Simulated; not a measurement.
**ZrO2, element substitutions**

Consider ZrO2 (space group P4_2/nmc, No. 137).

```yaml
crystal:
  lattice:
    - [3.60110, 0.00000, 0.00000]
    - [0.00000, 3.60110, 0.00000]
    - [0.00000, 0.00000, 5.23008]
  atoms:
    - { symbol: Zr, position: [0.00000, 0.00000, 0.00000] }
    - { symbol: Zr, position: [0.50000, 0.50000, 0.50000] }
    - { symbol: O, position: [0.00000, 0.50000, 0.19637] }
    - { symbol: O, position: [0.00000, 0.50000, 0.69637] }
    - { symbol: O, position: [0.50000, 0.00000, 0.30363] }
    - { symbol: O, position: [0.50000, 0.00000, 0.80363] }
```

Each row replaces one element on all its sites; cell and atoms are relaxed. The Sr and Zn variants end in hypothetical structures with evenly spaced chains of O atoms. They are not the real SrO2 and ZnO2, which are insulating peroxides with bonded O–O pairs.

All numbers come from an electronic-structure code, r2SCAN, PAW, cutoff 500 eV, no SOC, earlier PAW set.

```
variant  band gap  volume per atom         space group
-------  --------  ---------------  ------------------
base      4.60 eV         11.30 Å³  P4_2/nmc (No. 137)
Zr → Sr      zero                ?    I4/mmm (No. 139)
Zr → Hf         ?                ?  P4_2/nmc (No. 137)
Zr → Zn      zero                ?    I4/mmm (No. 139)
```

**Question.** Some entries are withheld; estimate them.

**Answer.** 
- Zr → Sr, volume per atom: 14.42 Å³
- Zr → Hf, band gap: 5.27 eV
- Zr → Hf, volume per atom: 11.10 Å³
- Zr → Zn, volume per atom: 9.60 Å³

The hypothetical ZnO2 ended with a small ferromagnetic moment, mostly on O; other magnetic states of the two O-chain structures were not ruled out. ZrO2 and HfO2 are non-magnetic. Spin-orbit coupling, missing from the scalar runs, can matter with Hf. No phonon test of stability was made. Spin-polarised in the final run: ZnO2; the other runs are not. This is not the structure that ZrO2 has at room temperature and ambient pressure. This is not the structure that HfO2 has at room temperature and ambient pressure.
